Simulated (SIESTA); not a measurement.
Worked example: self-consistent single point of MgSe (F-43m, 2 atoms in the cell) in SIESTA.

Level of theory: GGA PBEsol with spin-orbit coupling, numerical atomic orbitals DZP, PseudoDojo PBEsol fully relativistic norm-conserving potentials (rewritten from UPF to PSML) run with SIESTA.

```
MgSe
1.0
    0.00000     2.96893     2.96893
    2.96893     0.00000     2.96893
    2.96893     2.96893     0.00000
Mg Se
1 1
Direct
  0.00000   0.00000   0.00000
  0.25000   0.25000   0.25000
```

Reference input (self-consistent single point, DFT, GGA PBEsol, numerical atomic orbitals DZP, PseudoDojo PBEsol standard norm-conserving potentials (rewritten from UPF to PSML)): XC.functional = GGA; XC.authors = PBEsol; potentials = PseudoDojo PBEsol standard; PAO.BasisSize = DZP; PAO.EnergyShift = 0.005 Ry; MeshCutoff = 350 Ry; kgrid.MonkhorstPack = 7 7 7; OccupationFunction = FD; ElectronicTemperature = 20 meV; MaxSCFIterations = 150; SCF.Mixer.Method = Broyden; SCF.Mixer.Weight = 0.1. This run's input differs from it in these lines:

```diff
@@ -1,2 +1,2 @@
-# files in the folder: Mg.psml Se.psml (PseudoDojo PBEsol standard)
+# files in the folder: Mg.psml Se.psml (PseudoDojo PBEsol fully relativistic)
 SystemName  MgSe
@@ -34,2 +34,7 @@
 ElectronicTemperature        20.0 meV
+Spin                         spin-orbit
+%block DM.InitSpin
+  1 0.00 0.00 0.00
+  2 0.00 0.00 0.00
+%endblock DM.InitSpin
```

The program printed (abridged):

```
        iscf     Eharris(eV)        E_KS(eV)     FreeEng(eV)     dDmax    Ef(eV) dHmax(eV)
   scf:    1    -4907.224480    -4909.220714    -4909.220714  0.830007 -5.703591  4.495021
     spin moment: {S} , |S| = {   -0.00000   -0.00000   -0.00000 }     0.00000
   scf:    2    -4909.393156    -4909.309129    -4909.309129  0.008430 -3.755468  3.880651
     spin moment: {S} , |S| = {    0.00000   -0.00000    0.00000 }     0.00000
   scf:    3    -4909.572209    -4909.484325    -4909.484325  0.041203 -4.549183  1.002898
     spin moment: {S} , |S| = {    0.00000   -0.00000    0.00000 }     0.00000
   [... lines left out ...]
     spin moment: {S} , |S| = {    0.00000    0.00000    0.00000 }     0.00000
   scf:    7    -4909.488746    -4909.488744    -4909.488744  0.000219 -4.991689  0.005390
     spin moment: {S} , |S| = {   -0.00000   -0.00000    0.00000 }     0.00000
   scf:    8    -4909.488745    -4909.488744    -4909.488744  0.000160 -4.990485  0.000302
     spin moment: {S} , |S| = {    0.00000   -0.00000    0.00000 }     0.00000
   scf:    9    -4909.488744    -4909.488744    -4909.488744  0.000010 -4.990429  0.000103
     spin moment: {S} , |S| = {   -0.00000    0.00000    0.00000 }     0.00000
SCF Convergence by DM+H criterion
max |DM_out - DM_in|         :     0.0000099220
max |H_out - H_in|      (eV) :     0.0001034336
SCF cycle converged after 9 iterations

Using DM_out to compute the final energy and forces

siesta: E_KS(eV) =            -4909.4887

siesta: E_KS - E_eggbox =     -4909.4887

siesta: Atomic forces (eV/Ang):
     1   -0.000059   -0.000059   -0.000059
     2    0.000061    0.000061    0.000060
   Tot    0.000002    0.000002    0.000002
   Max    0.000061
   Res    0.000060    sqrt( Sum f_i^2 / 3N )
   Max    0.000061    constrained

Stress tensor Voigt[x,y,z,yz,xz,xy] (kbar):      -19.41      -19.41      -19.41       -0.98       -0.98       -0.98
(Free)E + p*V (eV/cell)    -4908.8548
Target enthalpy (eV/cell)    -4909.4887

siesta: Program's energy decomposition (eV):
siesta: Enl(+so)=     -1918.540554
   [... lines left out ...]
siesta: FreeEng =     -4909.488744
siesta: Cell volume =         52.339536 Ang**3
siesta:          19.40531727         19.40260480  kBar
   [... lines left out ...]

Total              26.00000   0.00000     -0.000   0.000   0.000

Mulliken Atomic Populations:
Atom #   charge [q] valence [e]           S      Sx [e]      Sy [e]      Sz [e]  Species
     1     0.570502    9.429498    0.000000   -0.000000    0.000000    0.000000  Mg
     2    -0.570502   16.570502    0.000000   -0.000000   -0.000000   -0.000000  Se
 Total    -0.000000                0.000000   -0.000000    0.000000    0.000000
```

The run converged in 9 iterations. Against the reference run the pressure hardly changes (1.93 to 1.94 GPa) and the gap on the mesh goes from 2.591 to 2.463 eV. The full log also holds: “initDM: WARNING: atom 1 has a closed-shell and cannot be polarized”.

The starting cell comes from a database of computed structures (which also holds hypothetical and non-ambient phases and stackings), without a prior relaxation at this level. Values carry the incompleteness of an atom-centred basis.
